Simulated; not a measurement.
**SiC under a change: biaxial strain +0.22 %, plane normal [001], relaxed out of plane**

Take SiC (space group P6_3mc, No. 186; a = 3.078 Å, c = 10.077 Å) as the base. Axes: x lies along a and z along c of the hexagonal cell.

The change: tensile biaxial strain of 0.22 % in the plane normal to [001], as in epitaxy on a mismatched substrate; the out-of-plane cell vector and the atoms relax.

Calculations: Kohn–Sham DFT with the r2SCAN functional, run with PAW and 500 eV plane waves, no SOC, earlier PAW set. Γ-centred 12×12×4 mesh, Fermi–Dirac width 0.05 eV.

```json
[
 {"quantity": "space group", "base": "P6_3mc (No. 186)", "changed": "P6_3mc (No. 186)", "shift": "–"},
 {"quantity": "pressure (mean of the normal stresses, compression positive)", "base": "0.00 GPa", "changed": "-0.91 GPa", "shift": "-0.91 GPa"},
 {"quantity": "band gap", "base": "2.60 eV", "changed": "2.61 eV", "shift": "+0.01 eV"},
 {"quantity": "gap character", "base": "indirect, Γ → M", "changed": "indirect, Γ → M", "shift": "–"},
 {"quantity": "smallest direct gap", "base": "3.78 eV", "changed": "3.78 eV", "shift": "+0.005 eV"},
 {"quantity": "width of the top valence band", "base": "2.56 eV", "changed": "2.53 eV", "shift": "-0.025 eV"},
 {"quantity": "electron mass (principal values)", "base": "0.28, 0.31, 0.54 mₑ (at M)", "changed": "0.27, 0.31, 0.54 mₑ (at M)", "shift": "–"},
 {"quantity": "valence-band top at Γ (three highest levels, from the VBM)", "base": "0.00, 0.00, -0.05 eV", "changed": "0.00, 0.00, -0.03 eV", "shift": "–"},
 {"quantity": "valley order (the lowest conduction-band minima on the path, energy above the VBM, named in the base's zone)", "base": "M (1/2, 0, 0) 2.60 eV; H (1/3, 1/3, 1/2) 3.67 eV", "changed": "M (0, 1/2, 0) 2.61 eV; H (-1/3, -1/3, 1/2) 3.69 eV", "shift": "–"},
 {"quantity": "out-of-plane strain", "base": "–", "changed": "-0.04 %", "shift": "–"},
 {"quantity": "mean in-plane stress (compression positive)", "base": "–", "changed": "-1.4 GPa", "shift": "–"}
]
```

Effective masses come from finite differences of ±0.01 Å⁻¹. Stability against distortions was not tested.
